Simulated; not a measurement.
We look at the energy change from cell B to cell A (2 H put in). Reaction: cell B + H2 (gas) → cell A. Negative: the products are lower in energy.

Cell A: a cell of composition Al48H2O72, 3.86 g/cm³, corundum with an intact H2 molecule in an interstice, with a, b and their angle held at those of Al2O3 (corundum, R-3c); spin state with PBE: run without spin, k-point mesh 3×3×2.
```yaml
crystal:
  lattice:
    - [9.61749, 0.00000, 0.00031]
    - [-4.80874, 8.32899, -0.00126]
    - [0.00043, -0.00174, 13.14611]
  atoms:
    - { symbol: Al, position: [0.99980, 0.99945, 0.14965] }
    - { symbol: Al, position: [0.33415, 0.16591, 0.18624] }
    - { symbol: Al, position: [0.16788, 0.33584, 0.01848] }
    - { symbol: Al, position: [0.16648, 0.33324, 0.31471] }
    - { symbol: Al, position: [0.33356, 0.16678, 0.48122] }
    - { symbol: Al, position: [0.16676, 0.33355, 0.51873] }
    - { symbol: Al, position: [0.99998, 0.99990, 0.35287] }
    - { symbol: Al, position: [0.00002, 0.00010, 0.64713] }
    - { symbol: Al, position: [0.16831, 0.33415, 0.81371] }
    - { symbol: Al, position: [0.00020, 0.00055, 0.85035] }
    - { symbol: Al, position: [0.33341, 0.16692, 0.68521] }
    - { symbol: Al, position: [0.33597, 0.16831, 0.98117] }
    - { symbol: O, position: [0.34834, 0.00004, 0.25109] }
    - { symbol: O, position: [0.48799, 0.16726, 0.08344] }
    - { symbol: O, position: [0.99981, 0.34810, 0.25105] }
    - { symbol: O, position: [0.33276, 0.31880, 0.08314] }
    - { symbol: O, position: [0.15331, 0.15274, 0.25052] }
    - { symbol: O, position: [0.18666, 0.01143, 0.08744] }
    - { symbol: O, position: [0.18034, 0.16680, 0.58310] }
    - { symbol: O, position: [0.31970, 0.33326, 0.41672] }
    - { symbol: O, position: [0.33332, 0.01361, 0.58324] }
    - { symbol: O, position: [0.16678, 0.48652, 0.41682] }
    - { symbol: O, position: [0.48660, 0.31980, 0.58311] }
    - { symbol: O, position: [0.01355, 0.18028, 0.41683] }
    - { symbol: O, position: [0.01367, 0.33303, 0.91690] }
    - { symbol: O, position: [0.15299, 0.99970, 0.74937] }
    - { symbol: O, position: [0.17453, 0.18695, 0.91239] }
    - { symbol: O, position: [0.00047, 0.15353, 0.74929] }
    - { symbol: O, position: [0.32088, 0.48814, 0.91648] }
    - { symbol: O, position: [0.34838, 0.34853, 0.74876] }
    - { symbol: Al, position: [0.99977, 0.50043, 0.14810] }
    - { symbol: Al, position: [0.33337, 0.66651, 0.18561] }
    - { symbol: Al, position: [0.16896, 0.83126, 0.01878] }
    - { symbol: Al, position: [0.16683, 0.83337, 0.31476] }
    - { symbol: Al, position: [0.33330, 0.66664, 0.48130] }
    - { symbol: Al, position: [0.16677, 0.83323, 0.51876] }
    - { symbol: Al, position: [0.00009, 0.50009, 0.35233] }
    - { symbol: Al, position: [0.99991, 0.49991, 0.64767] }
    - { symbol: Al, position: [0.16607, 0.83204, 0.81370] }
    - { symbol: Al, position: [0.00023, 0.49957, 0.85190] }
    - { symbol: Al, position: [0.33332, 0.66668, 0.68516] }
    - { symbol: Al, position: [0.33364, 0.66644, 0.98116] }
    - { symbol: O, position: [0.34627, 0.49939, 0.24996] }
    - { symbol: O, position: [0.48534, 0.66531, 0.08349] }
    - { symbol: O, position: [0.99953, 0.84647, 0.25071] }
    - { symbol: O, position: [0.33490, 0.81960, 0.08357] }
    - { symbol: O, position: [0.15323, 0.65358, 0.24995] }
    - { symbol: O, position: [0.18023, 0.51452, 0.08345] }
    - { symbol: O, position: [0.18026, 0.66656, 0.58322] }
    - { symbol: O, position: [0.31974, 0.83315, 0.41685] }
    - { symbol: O, position: [0.33347, 0.51376, 0.58318] }
    - { symbol: O, position: [0.16677, 0.98640, 0.41687] }
    - { symbol: O, position: [0.48627, 0.81977, 0.58321] }
    - { symbol: O, position: [0.01359, 0.68023, 0.41677] }
    - { symbol: O, position: [0.01219, 0.82551, 0.91249] }
    - { symbol: O, position: [0.15334, 0.49983, 0.74981] }
    - { symbol: O, position: [0.16758, 0.67927, 0.91661] }
    - { symbol: O, position: [0.00019, 0.65190, 0.74895] }
    - { symbol: O, position: [0.31907, 0.98611, 0.91688] }
    - { symbol: O, position: [0.34648, 0.84674, 0.74978] }
    - { symbol: Al, position: [0.50083, 0.00025, 0.14820] }
    - { symbol: Al, position: [0.83393, 0.16796, 0.18630] }
    - { symbol: Al, position: [0.66636, 0.33356, 0.01884] }
    - { symbol: Al, position: [0.66668, 0.33332, 0.31484] }
    - { symbol: Al, position: [0.83323, 0.16677, 0.48124] }
    - { symbol: Al, position: [0.66670, 0.33336, 0.51870] }
    - { symbol: Al, position: [0.50001, 0.99982, 0.35237] }
    - { symbol: Al, position: [0.49999, 0.00018, 0.64763] }
    - { symbol: Al, position: [0.66663, 0.33349, 0.81439] }
    - { symbol: Al, position: [0.49917, 0.99975, 0.85180] }
    - { symbol: Al, position: [0.83317, 0.16663, 0.68524] }
    - { symbol: Al, position: [0.83104, 0.16874, 0.98122] }
    - { symbol: O, position: [0.84701, 0.00030, 0.25063] }
    - { symbol: O, position: [0.98781, 0.17449, 0.08751] }
    - { symbol: O, position: [0.49975, 0.34637, 0.25022] }
    - { symbol: O, position: [0.83242, 0.32073, 0.08339] }
    - { symbol: O, position: [0.65352, 0.15326, 0.25022] }
    - { symbol: O, position: [0.68093, 0.01389, 0.08312] }
    - { symbol: O, position: [0.68026, 0.16685, 0.58315] }
    - { symbol: O, position: [0.81974, 0.33344, 0.41678] }
    - { symbol: O, position: [0.83323, 0.01360, 0.58313] }
    - { symbol: O, position: [0.66653, 0.48624, 0.41682] }
    - { symbol: O, position: [0.98641, 0.31977, 0.58323] }
    - { symbol: O, position: [0.51373, 0.18023, 0.41679] }
    - { symbol: O, position: [0.51466, 0.33469, 0.91651] }
    - { symbol: O, position: [0.65166, 0.99996, 0.74891] }
    - { symbol: O, position: [0.66510, 0.18040, 0.91643] }
    - { symbol: O, position: [0.49950, 0.15328, 0.75001] }
    - { symbol: O, position: [0.81977, 0.48548, 0.91655] }
    - { symbol: O, position: [0.84677, 0.34642, 0.75005] }
    - { symbol: Al, position: [0.49936, 0.49909, 0.14818] }
    - { symbol: Al, position: [0.83169, 0.66585, 0.18629] }
    - { symbol: Al, position: [0.66403, 0.83169, 0.01883] }
    - { symbol: Al, position: [0.66659, 0.83308, 0.31479] }
    - { symbol: Al, position: [0.83324, 0.66645, 0.48127] }
    - { symbol: Al, position: [0.66644, 0.83322, 0.51878] }
    - { symbol: Al, position: [0.49985, 0.49993, 0.35238] }
    - { symbol: Al, position: [0.50015, 0.50007, 0.64762] }
    - { symbol: Al, position: [0.66585, 0.83409, 0.81376] }
    - { symbol: Al, position: [0.50064, 0.50091, 0.85182] }
    - { symbol: Al, position: [0.83352, 0.66676, 0.68529] }
    - { symbol: Al, position: [0.83212, 0.66416, 0.98152] }
    - { symbol: O, position: [0.84666, 0.50017, 0.25019] }
    - { symbol: O, position: [0.98633, 0.66697, 0.08310] }
    - { symbol: O, position: [0.50050, 0.84672, 0.24999] }
    - { symbol: O, position: [0.82547, 0.81305, 0.08761] }
    - { symbol: O, position: [0.65162, 0.65147, 0.25124] }
    - { symbol: O, position: [0.67912, 0.51186, 0.08352] }
    - { symbol: O, position: [0.68030, 0.66674, 0.58328] }
    - { symbol: O, position: [0.81966, 0.83320, 0.41690] }
    - { symbol: O, position: [0.83322, 0.51348, 0.58318] }
    - { symbol: O, position: [0.66668, 0.98639, 0.41676] }
    - { symbol: O, position: [0.98645, 0.81972, 0.58317] }
    - { symbol: O, position: [0.51340, 0.68020, 0.41689] }
    - { symbol: O, position: [0.51201, 0.83274, 0.91656] }
    - { symbol: O, position: [0.65373, 0.50061, 0.75004] }
    - { symbol: O, position: [0.66724, 0.68120, 0.91686] }
    - { symbol: O, position: [0.50025, 0.65363, 0.74978] }
    - { symbol: O, position: [0.81334, 0.98857, 0.91256] }
    - { symbol: O, position: [0.84669, 0.84726, 0.74948] }
    - { symbol: H, position: [0.02380, 0.98026, 0.99972] }
    - { symbol: H, position: [0.97620, 0.01974, 0.00028] }
```

Cell B: a cell of composition Al48O72, 3.87 g/cm³, a supercell of unstrained Al2O3 (corundum, R-3c) at its PBE lattice; spin state with PBE: run without spin, k-point mesh 3×3×2.
```xyz
120
Lattice="9.6175 0.0000 0.0000 -4.8087 8.3290 0.0000 0.0000 0.0000 13.1234" Properties=species:S:1:pos:R:3 pbc="T T T"
Al     0.0000     0.0000     1.9410
Al     2.4044     1.3882     2.4335
Al     0.0000     2.7763     0.2463
Al     0.0000     2.7763     4.1282
Al     2.4044     1.3882     6.3154
Al     0.0000     2.7763     6.8080
Al     0.0000     0.0000     4.6208
Al     0.0000     0.0000     8.5027
Al     0.0000     2.7763    10.6899
Al     0.0000     0.0000    11.1825
Al     2.4044     1.3882     8.9952
Al     2.4044     1.3882    12.8772
O      3.3366     0.0000     3.2809
O      3.8765     1.3882     1.0936
O     -1.6683     2.8896     3.2809
O      1.6683     2.6631     1.0936
O      0.7361     1.2749     3.2809
O      1.6683     0.1132     1.0936
O      0.9322     1.3882     7.6553
O      1.4721     2.7763     5.4681
O      3.1404     0.1132     7.6553
O     -0.7361     4.0512     5.4681
O      3.1404     2.6631     7.6553
O     -0.7361     1.5014     5.4681
O     -1.4721     2.7763    12.0298
O      1.4721     0.0000     9.8426
O      0.7361     1.5014    12.0298
O     -0.7361     1.2749     9.8426
O      0.7361     4.0512    12.0298
O      1.6683     2.8896     9.8426
Al    -2.4044     4.1645     1.9410
Al     0.0000     5.5527     2.4335
Al    -2.4044     6.9408     0.2463
Al    -2.4044     6.9408     4.1282
Al     0.0000     5.5527     6.3154
Al    -2.4044     6.9408     6.8080
Al    -2.4044     4.1645     4.6208
Al    -2.4044     4.1645     8.5027
Al    -2.4044     6.9408    10.6899
Al    -2.4044     4.1645    11.1825
Al     0.0000     5.5527     8.9952
Al     0.0000     5.5527    12.8772
O      0.9322     4.1645     3.2809
O      1.4721     5.5527     1.0936
O      5.5448     7.0541     3.2809
O     -0.7361     6.8276     1.0936
O     -1.6683     5.4394     3.2809
O     -0.7361     4.2777     1.0936
O     -1.4721     5.5527     7.6553
O     -0.9322     6.9408     5.4681
O      0.7361     4.2777     7.6553
O     -3.1404     8.2157     5.4681
O      0.7361     6.8276     7.6553
O     -3.1404     5.6659     5.4681
O     -3.8765     6.9408    12.0298
O     -0.9322     4.1645     9.8426
O     -1.6683     5.6659    12.0298
O     -3.1404     5.4394     9.8426
O     -1.6683     8.2157    12.0298
O     -0.7361     7.0541     9.8426
Al     4.8087     0.0000     1.9410
Al     7.2131     1.3882     2.4335
Al     4.8087     2.7763     0.2463
Al     4.8087     2.7763     4.1282
Al     7.2131     1.3882     6.3154
Al     4.8087     2.7763     6.8080
Al     4.8087     0.0000     4.6208
Al     4.8087     0.0000     8.5027
Al     4.8087     2.7763    10.6899
Al     4.8087     0.0000    11.1825
Al     7.2131     1.3882     8.9952
Al     7.2131     1.3882    12.8772
O      3.3366     8.3290     3.2809
O      8.6853     1.3882     1.0936
O      3.1404     2.8896     3.2809
O      6.4770     2.6631     1.0936
O      5.5448     1.2749     3.2809
O      6.4770     0.1132     1.0936
O      5.7410     1.3882     7.6553
O      6.2809     2.7763     5.4681
O      7.9492     0.1132     7.6553
O      4.0727     4.0512     5.4681
O      7.9492     2.6631     7.6553
O      4.0727     1.5014     5.4681
O      3.3366     2.7763    12.0298
O      6.2809     0.0000     9.8426
O      5.5448     1.5014    12.0298
O      4.0727     1.2749     9.8426
O      5.5448     4.0512    12.0298
O      6.4770     2.8896     9.8426
Al     2.4044     4.1645     1.9410
Al     4.8087     5.5527     2.4335
Al     2.4044     6.9408     0.2463
Al     2.4044     6.9408     4.1282
Al     4.8087     5.5527     6.3154
Al     2.4044     6.9408     6.8080
Al     2.4044     4.1645     4.6208
Al     2.4044     4.1645     8.5027
Al     2.4044     6.9408    10.6899
Al     2.4044     4.1645    11.1825
Al     4.8087     5.5527     8.9952
Al     4.8087     5.5527    12.8772
O      5.7410     4.1645     3.2809
O      6.2809     5.5527     1.0936
O      0.7361     7.0541     3.2809
O      4.0727     6.8276     1.0936
O      3.1404     5.4394     3.2809
O      4.0727     4.2777     1.0936
O      3.3366     5.5527     7.6553
O      3.8765     6.9408     5.4681
O      5.5448     4.2777     7.6553
O      1.6683     8.2157     5.4681
O      5.5448     6.8276     7.6553
O      1.6683     5.6659     5.4681
O      0.9322     6.9408    12.0298
O      3.8765     4.1645     9.8426
O      3.1404     5.6659    12.0298
O      1.6683     5.4394     9.8426
O      3.1404     8.2157    12.0298
O      4.0727     7.0541     9.8426
```

Reference: an isolated H2 molecule (singlet) in a box of 11 × 11 × 13 Å.

All numbers come from an electronic-structure code, plane waves with PAW, the program's default PAW set, cutoff 420 eV, 500 eV for r2SCAN. The structures are at rest with PBE, within the held lattices; other levels are single points on them. HSE06 runs on coarser k-point meshes, mended by the PBE difference between the two meshes. Neutral cells; Fermi-Dirac smearing of at most 0.05 eV in the solids, energies taken to zero width. The lattices are those relaxed with PBE or held as stated, so at other levels the solids can be strained, which adds to the spread. Larger cells are relaxed from a start prepared with the learned potential CHGNet, on a coarser mesh till forces fall under 0.03 eV/Å, which some starts already meet. A dispersion term (D3(BJ), or D4 for r2SCAN) was computed beside these levels and is taken off wherever the name lacks it. The PAW files were made for PBE and serve at the other functionals too. Space groups of crystals are read within 0.01 Å. Nuclei at rest; no vibrational terms. Cells are local rest points, mostly with their start's symmetry. Values are for these cell sizes.

**Question.** What value does r2SCAN give?

**Answer.** 3.17 eV, for cell B + H2 (gas) → cell A.

**Question.** How does the value move with the functional?

**Answer.** 
| Method | value (eV) | less r2SCAN |
|---|---|---|
| PBE | 3.10 | -0.07 |
| HSE06 | 3.15 | -0.02 |

The levels shown span 0.07 eV, from PBE (3.10) to r2SCAN (3.17).
